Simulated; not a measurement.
Run on Fe4N (Pm-3m, 5 atoms in the cell): relaxation of cell and atoms.

Method of the run: PBEsol, PAW files made with PBE (plane waves).

```xyz
5
Lattice="3.6737 0.0000 0.0000 0.0000 3.6737 0.0000 0.0000 0.0000 3.6737" Properties=species:S:1:pos:R:3 pbc="T T T"
Fe     0.0000     1.8368     1.8368
Fe     1.8368     0.0000     1.8368
Fe     1.8368     1.8368     0.0000
Fe     0.0000     0.0000     0.0000
N      1.8368     1.8368     1.8368
```
Moments meant for the start (each program seeds them in its own way; μB, in the order of the atoms Fe Fe Fe Fe N): 4.0 4.0 4.0 4.0 0.0.

Reference input (self-consistent single point, DFT, PBEsol, plane waves, PAW files made with PBE): kpoints.mp_grid.grid = 7 7 7; hamiltonian.xc = pbesol; hamiltonian.pseudopotentials = {kind: paw} (the program's default PAW files); magnetization.spin_polarized = true; scf.occupations.method = fermi_dirac; scf.occupations.width = 0.1 eV. This run's input differs from it in these lines:

```diff
@@ -20,2 +20,4 @@
   occupations: { method: fermi_dirac, width: 0.1 eV }
+relax:
+  cell: {}
 output:
```

Log, with long lists cut:

```
   [... SCF lines of the steps left out ...]
relax step   1: F+E_penalty+E_count = -18174.46234699 eV  Δ(F+E_penalty+E_count) = +0.000e0 eV  max|allowed force component| = 7.415e-29 eV/Å  Δτ_max = 0.0000 Å  P = +3.161 GPa  Ω = 49.579 Å³  (15 SCF iters, dr2 threshold 1.00e-7 eV, accepted)
relax step   2: F+E_penalty+E_count = -18174.46676449 eV  Δ(F+E_penalty+E_count) = -4.418e-3 eV  max|allowed force component| = 3.787e-29 eV/Å  Δτ_max = 0.0000 Å  P = +1.942 GPa  Ω = 49.888 Å³  energy of the carried Pulay correction = -4.954e-4 eV  [...]
   [... lines left out ...]
relax step   4: F+E_penalty+E_count = -18174.46911145 eV  Δ(F+E_penalty+E_count) = +4.339e-5 eV  max|allowed force component| = 1.946e-29 eV/Å  Δτ_max = 0.0000 Å  P = +0.002 GPa  Ω = 50.426 Å³  energy of the carried Pulay correction = -1.350e-3 eV  [...]
relax step   5: F+E_penalty+E_count = -18174.47055427 eV  Δ(F+E_penalty+E_count) = -1.443e-3 eV  max|allowed force component| = 1.331e-29 eV/Å  Δτ_max = 0.0000 Å  P = +0.033 GPa  Ω = 50.426 Å³  stress off target by 3.27e-2 GPa  SCF on the basis [...]
basis re-selected at this cell: Δ(F+E_penalty+E_count) = -1.443e-3 eV, ΔP = +0.031 GPa vs the last step
the relaxation is at rest under the 48 symmetry operations that the run kept from its start: a minimum is not shown …
the relaxation's final electronic state is not compared with the one that a single-point calculation of its input finds at the relaxed geometry …
Magnetization: 7.9260 μB (38.4630 up, 30.5370 down)
   [... lines left out ...]
Absolute magnetization: 8.2261 μB (∫|ρ↑−ρ↓|, with the PAW one-centre terms)
Free energy (F): -18174.470554 eV
Fermi energy:    18.342282 eV
  cell:  # Å, volume = 50.4261 Å³
   [... lines left out ...]
    - [1.0251564599811223e-33, 8.024708101613482e-36, 3.6944677963415806]
  atoms:
    - { symbol: Fe, position: [7.508821992863894e-38, 0.5, 0.5] }
    - { symbol: Fe, position: [0.5, -8.020787126245419e-38, 0.5] }
    - { symbol: Fe, position: [0.5, 0.5, -4.6076862240393975e-38] }
    - { symbol: Fe, position: [7.508822001211768e-38, -2.9011357698198945e-38, 5.631616495961977e-38] }
    - { symbol: N, position: [0.5, 0.5, 0.5] }
```

The run converged. 

Summary of the result:
- Free energy E − TS (on the zero of these files) = -18174.4706 eV
- Fermi level (on the code's own zero) = 18.34 eV
- Pressure = 0.03 GPa
- Size of the cell's spin moment = 7.93 μB
- Final cell = a = 3.6945 Å, b = 3.6945 Å, c = 3.6945 Å, α = 90.00°, β = 90.00°, γ = 90.00°
- Final volume per atom = 10.09 Å³
- Relaxation steps = 5

The starting cell comes from a database of computed structures (which also holds hypothetical and non-ambient phases and stackings), without a prior relaxation at this level. The magnetic order is the one reached from the typed start; others were not searched systematically. The relaxation keeps the symmetry of its start, so its end need not be a minimum. The program's pressure includes its estimate of the finite-basis (Pulay) stress.

Cost on one core of a shared machine: roughly 80 s.

Keys are those of the program.
